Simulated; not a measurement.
Response to strain in BN

Start from BN in the zinc blende structure (space group F-43m, No. 216; a = 3.6247 Å). Axes: x, y, z lie along the cube axes.

Strains are applied to the cell and any free atomic positions relax; under biaxial strain the out-of-plane vector relaxes too.

Method: PBE, PAW, 420 eV (no spin-orbit coupling).

Notes on the quantities. pressure: mean of the normal stresses, compression positive.

```csv
case,band gap,pressure,out-of-plane strain
base,4.46 eV,0.00 GPa,–
"biaxial strain −1.67 %, plane normal [111], relaxed out of plane",4.44 eV,12.34 GPa,+0.27 %
"biaxial strain −1.25 %, plane normal [111], relaxed out of plane",4.45 eV,9.06 GPa,+0.20 %
"biaxial strain −0.83 %, plane normal [111], relaxed out of plane",4.46 eV,5.90 GPa,+0.13 %
"biaxial strain −0.42 %, plane normal [111], relaxed out of plane",4.46 eV,2.93 GPa,+0.07 %
"biaxial strain +0.42 %, plane normal [111], relaxed out of plane",4.44 eV,-2.81 GPa,-0.07 %
"biaxial strain +0.83 %, plane normal [111], relaxed out of plane",4.42 eV,-5.45 GPa,-0.13 %
"biaxial strain +1.67 %, plane normal [111], relaxed out of plane",4.37 eV,-10.54 GPa,-0.26 %
"biaxial strain +2.08 %, plane normal [111], relaxed out of plane",4.36 eV,-12.87 GPa,-0.33 %
"biaxial strain +2.50 %, plane normal [111], relaxed out of plane",(withheld),(withheld),(withheld)
```

Task: Complete the table.

Result: 
- biaxial strain +2.50 %, plane normal [111], relaxed out of plane, band gap: 4.34 eV
- biaxial strain +2.50 %, plane normal [111], relaxed out of plane, pressure: -15.16 GPa
- biaxial strain +2.50 %, plane normal [111], relaxed out of plane, out-of-plane strain: -0.39 %

Stability against distortions was not tested.
